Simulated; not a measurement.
A working input for a (001) slab of YN (cut from a parent of space group no. 225; 8 atoms in the cell) (DFT, PBE, plane waves, default PAW files):

Input:
```yaml
# YN
crystal:
  lattice:
    - [3.484318, 0.000000, 0.000000]
    - [-3.484318, 3.484318, 0.000000]
    - [0.000000, 0.000000, 23.345100]
  atoms:
    - { symbol: N, position: [1.000000, 0.500000, 0.447563] }
    - { symbol: N, position: [0.000000, 0.000000, 0.342684] }
    - { symbol: N, position: [1.000000, 0.500000, 0.657316] }
    - { symbol: N, position: [0.000000, 0.000000, 0.552437] }
    - { symbol: Y, position: [0.000000, 0.000000, 0.447563] }
    - { symbol: Y, position: [1.000000, 0.500000, 0.342684] }
    - { symbol: Y, position: [0.000000, 0.000000, 0.657316] }
    - { symbol: Y, position: [1.000000, 0.500000, 0.552437] }
kpoints:
  mp_grid:
    grid: [7, 7, 1]
hamiltonian:
  xc: pbe
  pseudopotentials:
    kind: paw
scf:
  occupations:
    method: methfessel_paxton
    width: 0.136
output:
  forces: true
  eigenvalues: true
  stress: true
```

The run converged in 9 iterations: free energy E − TS (on the zero of these files) -16942.7196 eV; pressure averaged over the cell with its vacuum -2.88 GPa; largest force (vector length) 0.510 eV/Å. Each of these slips is then made, one at a time:

(1)
```diff
-hamiltonian:
+hamiltonain:
```

(2)
```diff
+  max_iter: 2
```

**Question.** Predict the outcome of each change.

**Answer.** 
(1) A keyword that the program does not know. The program stopped before any SCF iteration.
```
Error: YAML parse error: error: line 19 column 1: unknown field `hamiltonain`, expected one of crystal, accuracy, basis, kpoints, hamiltonian, magnetization, projection, total_charge, correlation, batch, efield, external_charges, scf, relax, neb, saddle, md, ramp, phonons, dielectric, real_time, elastic, magnetic_configurations, gw, evaluate, workf [...]
```

(2) An iteration limit that is too low. The run ended unconverged after 2 iterations.
```
did not converge after 2 iterations: dr2 = 9.66e-1 (threshold 1.00e-7), under the density mixer `msr1`, which `scf.mixing.algorithm: auto` chose by the deck's other keys (type `scf.mixing.algorithm: msr1` to keep it); raise `scf.max_iter`, which need not help a stalled SCF, or adjust the mixing (`scf.mixing`) or, under a smearing, its width (`scf.o [...]
```

The starting cell comes from a database of computed structures (which also holds hypothetical and non-ambient phases and stackings), without a prior relaxation at this level. The slab is cut from that crystal, and its faces are unrelaxed. Its lattice was rescaled in the plane by a random factor within 2.5 % of one. Spin polarisation is off, though cut faces can carry moments.

Left out of this page: 2 runs of the series outside the window shown, repeating another row's setting, or not comparable; 1 run of the series stopped by limits of time or memory.
